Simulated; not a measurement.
A self-consistent single point of Yb5Pd2 (C2/c, 14 atoms in the cell) with the unnamed code.

Computed with PBEsol, default PAW files made with PBE (plane waves; the unnamed code).

The change in words: lattice scaled by 1.03; basis.ecutwfc: 420 eV → 250 eV. Reference geometry:
```
Yb5Pd2
1.0
    8.17925    -3.27842     0.00000
    8.17925     3.27842     0.00000
   -0.97209     0.00000     7.51820
Yb Pd
10 4
Direct
  0.79701   0.02133   0.08043
  0.20299   0.97867   0.91957
  0.97867   0.20299   0.41957
  0.02133   0.79701   0.58043
  0.20155   0.36437   0.18086
  0.79845   0.63563   0.81914
  0.63563   0.79845   0.31914
  0.36437   0.20155   0.68086
  0.42061   0.57939   0.25000
  0.57939   0.42061   0.75000
  0.59657   0.18295   0.41924
  0.40343   0.81705   0.58076
  0.81705   0.40343   0.08076
  0.18295   0.59657   0.91924
```

Reference input (self-consistent single point, DFT, PBEsol, plane waves, default PAW files made with PBE): basis.ecutwfc = 420 eV; kpoints.mp_grid.grid = 4 4 3; hamiltonian.xc = pbesol; hamiltonian.pseudopotentials = {kind: paw} (the program's default PAW files); scf.occupations.method = gaussian; scf.occupations.width = 0.2 eV. This run's input differs from it in these lines:

Unnamed-code input:
```diff
@@ -3,5 +3,5 @@
   lattice:
-    - [8.17925500, -3.27842000, 0.00000000]
-    - [8.17925500, 3.27842000, 0.00000000]
-    - [-0.97209400, 0.00000000, 7.51819500]
+    - [8.42463300, -3.37677300, 0.00000000]
+    - [8.42463300, 3.37677300, 0.00000000]
+    - [-1.00125700, 0.00000000, 7.74374100]
   atoms:
@@ -22,3 +22,3 @@
 basis:
-  ecutwfc: 420.0
+  ecutwfc: 250.0
 kpoints:
```

Log, with long lists cut:

```
SCF iter   1: F=—  HF=-164381.041387 eV  |F-HF|=—  |Δ(HF+E_count)|=         —  Δρ=2.72e-2  dr2=2.82e0  ethr=1.77e-3  ⟨swp⟩=4.0  Hψ=11085  notcnv=0
all-band conjugate gradients solve this SCF's bands
preconditioner: auto → Kerker (q_TF=auto, 2.576 Å⁻¹)
SCF iter   2: F=—  HF=-164379.538111 eV  |F-HF|=—  |Δ(HF+E_count)|=    1.50e0  Δρ=1.13e-2  dr2=5.97e-1  ethr=9.04e-4  ⟨swp⟩=3.0  Hψ=6717  notcnv=0  defer=2
   [... lines left out ...]
SCF iter   7: F=—  HF=-164378.254589 eV  |F-HF|=—  |Δ(HF+E_count)|=   2.00e-5  Δρ=5.35e-5  dr2=1.57e-5  ethr=5.61e-8  ⟨swp⟩=2.5  Hψ=4575  notcnv=0  defer=2
SCF iter   8: F=—  HF=-164378.254551 eV  |F-HF|=—  |Δ(HF+E_count)|=   3.84e-5  Δρ=1.66e-5  dr2=2.76e-6  ethr=5.03e-9  ⟨swp⟩=2.2  Hψ=4706  notcnv=0  defer=299
SCF iter   9: F=—  HF=-164378.254550 eV  |F-HF|=—  |Δ(HF+E_count)|=   5.27e-7  Δρ=1.04e-5  dr2=7.78e-7  ethr=8.86e-10  ⟨swp⟩=2.0  Hψ=4388  notcnv=0  defer=299
SCF iter  10: F=-164378.254550 eV  HF=-164378.254550 eV  |F-HF|=5.07e-8  |Δ(HF+E_count)|=   5.18e-8  Δρ=3.53e-6  dr2=7.95e-8  ethr=3.21e-11  ⟨swp⟩=8.1  Hψ=13505  notcnv=0
SCF 1 converged in 10 iterations: F = -164378.254550 eV  dr2 = 7.95e-8
Free energy (F): -164378.254550 eV
Internal energy: -164378.060662 eV  (E = F + TS)
E sigma→0 (E₀):  -164378.157606 eV
Entropy (-TS):   -0.193888 eV (-13.849 meV/atom)
Fermi energy:    10.886462 eV
--- Forces (eV/Å), atoms counted from 1 ---
  atom   1  Yb     0.03659006    -0.09217401     0.06420839
  atom   2  Yb    -0.03659006     0.09217401    -0.06420839
  atom   3  Yb    -0.03659006    -0.09217401    -0.06420839
  atom   4  Yb     0.03659006     0.09217401     0.06420839
  atom   5  Yb     0.07845473     0.00516289    -0.01275222
  atom   6  Yb    -0.07845473    -0.00516289     0.01275222
  atom   7  Yb    -0.07845473     0.00516289     0.01275222
  atom   8  Yb     0.07845473    -0.00516289    -0.01275222
   [... lines left out ...]
  atom  14  Pd     0.01305696    -0.07148422    -0.02678093
--- Stress (GPa, compression-positive) ---
       -4.054993       0.000000      -0.055522
        0.000000      -3.936387       0.000000
       -0.055522       0.000000      -4.347024
  P = ⅓ Tr σ = -4.1128 GPa (-41.128 kbar)
  The stress holds the Pulay correction. Without it, at fixed plane waves, as pw.x and ABINIT print it: P = -56.0353 GPa
```

The run converged in 10 iterations. Against the reference run the free energy goes up by 1.47 eV/atom, the pressure goes from -3.29 to -4.11 GPa and the largest force goes from 0.074 to 0.123 eV/Å.

The starting cell comes from a database of computed structures (which also holds hypothetical and non-ambient phases and stackings), without a prior relaxation at this level. For this run, on top of that: lattice scaled by 1.03. Spin polarisation is off. The unnamed code's pressure includes its estimate of the finite-basis (Pulay) stress. Without the estimate this run gives -56.04 GPa. The cutoff lies below the one recommended for these files: most of the rise in energy is basis-set error, not the cost of stretching the lattice, and the pressure and forces are unconverged too, so their changes don't show the effect of the strain alone.

Cost on one core of a shared machine: roughly 60 s.
